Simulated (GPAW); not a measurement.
GPAW is run on NaGaSi₂O₆ (C2/c, 20 atoms in the cell), and the run fails. The aim is a self-consistent single point with DFT LDA (Perdew-Wang 92), plane waves, GPAW PAW datasets LDA (gpaw-data 1.0.1).

Cell that was meant: a = 6.6861 Å, b = 6.6861 Å, c = 5.4436 Å, α = 103.19°, β = 103.19°, γ = 84.47°.

Part of the input:

```python
calc = GPAW(mode=PW(900),
            xc='LDA',
            kpts={'size': (3, 3, 4), 'gamma': True},
            occupations={'name': 'fermi_dirac', 'width': 0.01},
            nbands=-6,
            convergence={'forces': 0.001, 'bands': -4},
            symmetry={'symmorphic': False, 'tolerance': 0.0005},
```

The program printed (abridged):

```
Input parameters:
  convergence: {bands: -4,
                forces: 0.001}
  kpts: {gamma: True,
         size: (3, 3, 4)}
  maxiter: 100
  mode: {ecut: 900.0000000000001,
         name: pw}
  nbands: -6
  occupations: {name: fermi_dirac,
                width: 0.01}
  symmetry: {symmorphic: False,
             tolerance: 0.0005}

species:
  Na:
   [... lines left out ...]
    valence: 4
    core: 10
    charge: 0.0
    file: Si.LDA.gz

    # Using partial waves for Si as LCAO basis

  O:
    name: Oxygen
    Z: 8.0
    valence: 6
    core: 2
    charge: 0.0
    file: O.LDA.gz

    # Using partial waves for O as LCAO basis

Reference energy: -170183.278846  # eV

Spin-paired calculation

Convergence criteria:
 Maximum [total energy] change in last 3 cyles: 0.0005 eV / valence electron
 Maximum integral of absolute [dens]ity change: 0.0001 electrons / valence electron
 Maximum integral of absolute [eigenst]ate change: 4e-08 eV^2 / valence electron
 Maximum change in the atomic [forces] across last 2 cycles: 0.001 eV/Ang OR
Maximum error relative to the maximum force is below inf
 Maximum number of scf [iter]ations: 100

Symmetries present (total): 4
Symmetries with fractional translations: 2
36 k-points: 3 x 3 x 4 Monkhorst-Pack grid + [0.000000,0.000000,1/8]
14 k-points in the irreducible part of the Brillouin zone
       k-points in crystal coordinates                weights
   0:     0.00000000    0.00000000    0.00000000          1/36
   1:     0.00000000    0.00000000    0.25000000          2/36
   2:     0.00000000    0.00000000    0.50000000          1/36
   3:     0.33333333   -0.33333333    0.00000000          2/36
   4:     0.33333333   -0.33333333    0.25000000          4/36
   5:     0.33333333   -0.33333333    0.50000000          2/36
   6:     0.33333333    0.00000000   -0.25000000          4/36
   7:     0.33333333    0.00000000    0.00000000          4/36
   8:     0.33333333    0.00000000    0.25000000          4/36
   9:     0.33333333    0.00000000    0.50000000          4/36
          ...
  13:     0.33333333    0.33333333    0.50000000          2/36

Wave functions: Plane wave expansion
  Cutoff energy: 900.000 eV
  Number of coefficients (min, max): 14094, 14154
  Pulay-stress correction: 0.000000 eV/Ang^3 (de/decut=0.000000)

Traceback (most recent call last):
   [... frames left out ...]
ValueError: Unknown occupation number object name: fermi_dirac
```

### Question
From the messages shown, name the fault and mend the input.

### Answer
The fault is a value that the program does not know: `fermi_dirac`, given as the `name` of the occupations. The keys themselves are valid. To fix it, use the program's own spelling, `fermi-dirac` with a hyphen, or another smearing that it knows. The program stopped before any SCF iteration.

The sound input it was made from differs as follows (other fixes are possible):
```diff
-            occupations={'name': 'fermi_dirac', 'width': 0.01},
+            occupations={'name': 'methfessel-paxton', 'width': 0.01, 'order': 0},
```

With that input, the run converged in 23 iterations: free energy E − TS (from the program's reference atoms) -154.7038 eV; top of the valence band (on the code's own zero) 2.39 eV; gap on the k-point mesh 3.51 eV; largest force (vector length) 0.689 eV/Å (DFT LDA (Perdew-Wang 92), plane waves, GPAW PAW datasets LDA (gpaw-data 1.0.1)).

On the sound input: the starting cell comes from a database of computed structures (which also holds hypothetical and non-ambient phases and stackings), without a prior relaxation at this level. Its lattice was rescaled by a random factor within 2.5 % of one.
